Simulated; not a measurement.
The parent structure is KTaO3 in the cubic perovskite structure (space group Pm-3m, No. 221).

```yaml
crystal:
  lattice:
    - [3.99013, 0.00000, 0.00000]
    - [0.00000, 3.99013, 0.00000]
    - [0.00000, 0.00000, 3.99013]
  atoms:
    - { symbol: K, position: [0.00000, 0.00000, 0.00000] }
    - { symbol: Ta, position: [0.50000, 0.50000, 0.50000] }
    - { symbol: O, position: [0.00000, 0.50000, 0.50000] }
    - { symbol: O, position: [0.50000, 0.50000, 0.00000] }
    - { symbol: O, position: [0.50000, 0.00000, 0.50000] }
```

Cartesian axes are those of the cell as printed.

Calculations: r2SCAN, without spin-orbit coupling.

For the base:

```
Quantity               Result
-------------------  --------
Smallest direct gap   3.27 eV
Band gap              2.63 eV
Pressure             0.01 GPa
```

One thing is altered: uniaxial strain ε_zz = +5.92 %, all other strain components held at zero, cell fixed. The atoms stay at their centrosymmetric sites (P4/mmm), where symmetry makes the forces vanish; a polar shift of Ta against O, which such tension favours, was not tried.

Task: Estimate the effect on the smallest direct gap.

Result: The smallest direct gap falls by 0.301 eV to 2.96 eV.

Task: What happens to the band gap?

Result: The band gap falls by 0.24 eV (2.63 eV → 2.39 eV).

Task: Predict the new energy relative to the base.

Result: The energy goes up by 52 meV/atom.

Task: What happens to the pressure?

Result: The pressure (mean of the normal stresses, compression positive) shrinks by 9.52 GPa (0.01 GPa → -9.51 GPa).

Spin-orbit coupling, missing from the scalar runs, can matter with Ta. Whether these cells are dynamically stable was not tested.
